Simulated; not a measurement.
The reference is HgSe in the zinc blende structure (space group F-43m, No. 216; a = 6.133 Å). Axes: x, y, z lie along the cube axes.

Level of theory: PBEsol, no spin-orbit coupling.

Strains are applied to the cell and any free atomic positions relax.

One change was made to it. Results:

The energy goes up by 0.6 meV/atom; the shortest interatomic distance falls by 0.009 Å to 2.647 Å; the pressure (mean of the normal stresses, compression positive) goes from zero to 0.5 GPa.

Q: Name the change that was made.
(A) uniaxial strain ε_zz = −2.00 %
(B) uniaxial strain ε_zz = +0.50 %
(C) uniaxial strain ε_zz = −1.00 %

A: C, uniaxial strain ε_zz = −1.00 %. For comparison, the shortest interatomic distance in the other runs: uniaxial strain ε_zz = +0.50 % gives 2.660 Å; uniaxial strain ε_zz = −2.00 % gives 2.638 Å.

A case with no gap was solved on a k-mesh chosen for an insulator, which is coarse for it. Stability against distortions was not tested. All final runs are without spin polarisation. Gaps under 0.05 eV, about the width of the smearing, are given as zero.
